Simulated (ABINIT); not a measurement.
**ABINIT run on InBi (R3m, 2 atoms in the cell): self-consistent single point**

Method of the run: PBEsol, norm-conserving pseudopotentials (PseudoDojo nc-sr-04 PBEsol standard) (plane waves; ABINIT).

This input was run:

```
# InBi, PseudoDojo nc-sr-04 PBEsol standard
pp_dirpath "./"
pseudos "In.upf, Bi.upf"
acell 3*1.0 Angstrom
rprim
         0.0000000000    3.3936910000    3.3936910000
         3.3936910000   -0.0000000000    3.3936910000
         3.3936910000    3.3936910000   -0.0000000000
natom 2
ntypat 2
znucl 49 83
typat 1 2
xcart
         0.0545502245    0.0545502245    0.0545502245
         3.2065732708    3.2065732708    3.2065732708
ecut 35 Ha
occopt 7
tsmear 0.00367493
nband 19
kptopt 1
ngkpt 4 4 4
nshiftk 1
shiftk 0 0 0
nstep 50
tolvrs 1.0e-11
prtwf 0
prtden 0
prtvol 1
```

Log, with long lists cut:

```
 Symmetries : space group R3 m (#160); Bravais hR (rhombohedral)

 -outvars: echo values of preprocessed input variables --------
            acell      1.8897261329E+00  1.8897261329E+00  1.8897261329E+00 Bohr
             ecut      3.50000000E+01 Hartree
              ixc     -116133
         kptrlatt        4    0    0      0    4    0      0    0    4
          kptrlen      3.62782354E+01
            natom           2
            nband          19
            ngfft          50      50      50
             nkpt          13
            nstep          50
             nsym           6
           ntypat           2
           occopt           7
            rprim      0.0000000000E+00  3.3936910000E+00  3.3936910000E+00
                       3.3936910000E+00 -0.0000000000E+00  3.3936910000E+00
                       3.3936910000E+00  3.3936910000E+00 -0.0000000000E+00
          spgroup         160
           tolvrs      1.00000000E-11
           tsmear      3.67493000E-03 Hartree
            typat      1  2
             xred      4.2529999827E-03  4.2529999827E-03  4.2529999827E-03
                       2.4999999891E-01  2.4999999891E-01  2.4999999891E-01
            znucl       49.00000   83.00000

== DATASET  1 ==================================================================

 Real(R)+Recip(G) space primitive vectors, cartesian coordinates (Bohr,Bohr^-1):
 R(1)=  0.0000000  6.4131466  6.4131466  G(1)= -0.0779648  0.0779648  0.0779648
 R(2)=  6.4131466  0.0000000  6.4131466  G(2)=  0.0779648 -0.0779648  0.0779648
 R(3)=  6.4131466  6.4131466  0.0000000  G(3)=  0.0779648  0.0779648 -0.0779648
 Unit cell volume ucvol=  5.2752554E+02 bohr^3
 Angles (23,13,12)=  6.00000000E+01  6.00000000E+01  6.00000000E+01 degrees

 getcut: wavevector=  0.0000  0.0000  0.0000  ngfft=  50  50  50
         ecut(hartree)=     35.000   => boxcut(ratio)=   2.07090

12 -116133 2 -1 1940                          pspcod,pspxc,lmax,lloc,mmax
     nproj     2     2     2     0

12 -116133 3 -1 1474                          pspcod,pspxc,lmax,lloc,mmax
     nproj     2     2     2     2

   1.91168314E+03                                ecore*ucvol(ha*bohr**3)

_setup2: Arith. and geom. avg. npw (full set) are    5222.828    5222.812

--- !BeginCycle
solver: {iscf: 7, nstep: 50, nline: 4, wfoptalg: 0, }
tolerances: {tolvrs: 1.00E-11, }
...

     iter   Etot(hartree)      deltaE(h)  residm     vres2
 ETOT  1  -146.90420201533    -1.469E+02 6.553E-01 2.793E+02
 ETOT  2  -147.92326790031    -1.019E+00 4.029E-02 3.007E+02
 ETOT  3  -147.96254674179    -3.928E-02 1.209E-02 4.210E+01
 ETOT  4  -147.96731165850    -4.765E-03 3.473E-03 7.186E+00
 ETOT  5  -147.96828230429    -9.706E-04 3.213E-03 7.088E-02
 ETOT  6  -147.96829241240    -1.011E-05 3.964E-04 2.006E-02
   [... 3 lines left out ...]
 ETOT 10  -147.96829476065    -1.726E-09 3.150E-06 1.094E-07
 ETOT 11  -147.96829476065    -7.958E-12 2.573E-06 2.214E-08
 ETOT 12  -147.96829476065     3.411E-12 3.165E-07 1.455E-09
 ETOT 13  -147.96829476065     1.279E-12 2.437E-07 1.163E-10
 ETOT 14  -147.96829476065    -2.274E-12 3.876E-08 8.309E-12

 At SCF step   14       vres2   =  8.31E-12 < tolvrs=  1.00E-11 =>converged.

 Cartesian components of stress tensor (hartree/bohr^3)
  sigma(1 1)=  1.66299039E-05  sigma(3 2)= -1.39655109E-05
  sigma(2 2)=  1.66299039E-05  sigma(3 1)= -1.39655109E-05
  sigma(3 3)=  1.66299039E-05  sigma(2 1)= -1.39655109E-05

 ----iterations are completed or convergence reached----

 reduced coordinates (array xred) for    2 atoms
       0.004252999983      0.004252999983      0.004252999983
       0.249999998907      0.249999998907      0.249999998907
 cartesian forces (eV/Angstrom) at end:
    1     -0.14918136327406    -0.14918136327406    -0.14918136327406
    2      0.14918136327406     0.14918136327406     0.14918136327406
 frms,max,avg= 1.4918136E-01 1.4918136E-01   6.819E-08  6.819E-08  6.819E-08 e/A
 length scales=  1.889726132886  1.889726132886  1.889726132886 bohr
              =  1.000000000000  1.000000000000  1.000000000000 angstroms
 Fermi (or HOMO) energy (hartree) =   0.11505   Average Vxc (hartree)=  -0.32459
 Eigenvalues (hartree) for nkpt=  13  k points:
 kpt#   1, nband= 19, wtk=  0.01563, kpt=  0.0000  0.0000  0.0000 (reduced coord)
  -0.70030   -0.69979   -0.69979   -0.69894   -0.69894   -0.41338   -0.41285   -0.41285
  -0.41087   -0.41087   -0.29930    0.05017    0.12014    0.12660    0.12660    0.22570
   0.22570    0.23134    0.30264
      occupation numbers for kpt#   1
   2.00000    2.00000    2.00000    2.00000    2.00000    2.00000    2.00000    2.00000
   2.00000    2.00000    2.00000    2.00000    0.05017    0.00001    0.00001    0.00000
   0.00000    0.00000    0.00000
 prteigrs : prtvol=0 or 1, do not print more k-points.

--- !EnergyTerms
comment             : Components of total free energy in Hartree
kinetic             :  8.07445423220455E+01
hartree             :  4.04169224845409E+01
xc                  : -4.10272430505215E+01
Ewald energy        : -8.26039165699624E+01
psp_core            :  3.62386838674460E+00
local_psp           : -1.19140109208995E+02
non_local_psp       : -2.99822521168140E+01
internal            : -1.47968187752962E+02
'-kT*entropy'       : -1.07007690100871E-04
total_energy        : -1.47968294760652E+02
total_energy_eV     : -4.02642206784173E+03
band_energy         : -1.15247502035720E+01
...

-Cartesian components of stress tensor (GPa)         [Pressure= -4.8927E-01 GPa]
- sigma(1 1)=  4.89268582E-01  sigma(3 2)= -4.10879447E-01
- sigma(2 2)=  4.89268582E-01  sigma(3 1)= -4.10879447E-01
- sigma(3 3)=  4.89268582E-01  sigma(2 1)= -4.10879447E-01

 Calculation completed.
```

The run converged in 14 iterations.

The cell is zinc-blende InBi, a hypothetical phase: the real compound is tetragonal (PbO type). It comes from a database of computed structures, without a prior relaxation at this level. The run leaves out spin–orbit coupling, which would shift and split the Bi p levels strongly. Its lattice was rescaled by up to half a per cent. One atom was moved a little off its site on purpose.

Cost on one core of a shared machine: roughly 40 s.
